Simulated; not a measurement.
Starting structure for the (11-20) surface of 2H silicon carbide (a metastable polymorph) in its 1x1 cell (cut with top plane 2 C + 2 Si, bottom plane 2 C + 2 Si), relaxed from an ideal cut (the real face may reconstruct), outermost plane spacing 1.55 Å in the ideal cut, from a spin-polarised start.

```xyz
32
Lattice="5.0739 0.0000 0.0000 0.0000 5.3558 0.0000 0.0000 0.0000 27.0000" Properties=species:S:1:pos:R:3 pbc="T T T"
C      1.9075     4.4632     8.0887
C      4.4444     0.8926     8.0887
Si     0.0003     4.4632     8.0887
Si     2.5373     0.8926     8.0887
C      1.9075     1.7853     9.6348
C      4.4444     3.5705     9.6348
Si     0.0003     1.7853     9.6348
Si     2.5373     3.5705     9.6348
C      1.9075     4.4632    11.1809
C      4.4444     0.8926    11.1809
Si     0.0003     4.4632    11.1809
Si     2.5373     0.8926    11.1809
C      1.9075     1.7853    12.7270
C      4.4444     3.5705    12.7270
Si     0.0003     1.7853    12.7270
Si     2.5373     3.5705    12.7270
C      1.9075     4.4632    14.2730
C      4.4444     0.8926    14.2730
Si     0.0003     4.4632    14.2730
Si     2.5373     0.8926    14.2730
C      1.9075     1.7853    15.8191
C      4.4444     3.5705    15.8191
Si     0.0003     1.7853    15.8191
Si     2.5373     3.5705    15.8191
C      1.9075     4.4632    17.3652
C      4.4444     0.8926    17.3652
Si     0.0003     4.4632    17.3652
Si     2.5373     0.8926    17.3652
C      1.9075     1.7853    18.9113
C      4.4444     3.5705    18.9113
Si     0.0003     1.7853    18.9113
Si     2.5373     3.5705    18.9113
```

Calculation: PBE (plane waves to 420 eV, PAW).

Set-up: 32 atoms, C16Si16, 10.8 Å thick at the start; mesh 5x5x1; 0.025 eV smearing; dipole correction on; all atoms relaxed; start symmetry kept, larger cells not searched; spin-polarised from one start with parallel moments (other orders not tried), no spin-orbit, no U.

**Question.** Which atoms move most when this structure relaxes, how far, and what energy is gained?

**Answer.** the energy falls by 2.03 eV. The run ends with a moment of 0.0 μB a cell. Moves over a fifth of the largest (Å, atoms counted from 1):

| atom | Δx | Δy | Δz |
|---|---|---|---|
| Si3 | 0.09 | 0.17 | 0.22 |
| Si4 | 0.09 | -0.17 | 0.22 |
| Si31 | 0.09 | 0.17 | -0.22 |
| Si32 | 0.09 | -0.17 | -0.22 |
| C1 | -0.08 | 0.02 | 0.04 |
| C2 | -0.08 | -0.02 | 0.04 |
| C29 | -0.08 | 0.02 | -0.04 |
| C30 | -0.08 | -0.02 | -0.04 |

Path of the relaxation:

| step | E − E_final (eV) |
|---|---|
| 1 | 2.032 |
| 2 | 0.654 |
| 4 | 0.049 |
| 5 | 0.001 |
| 6 | 0.000 |
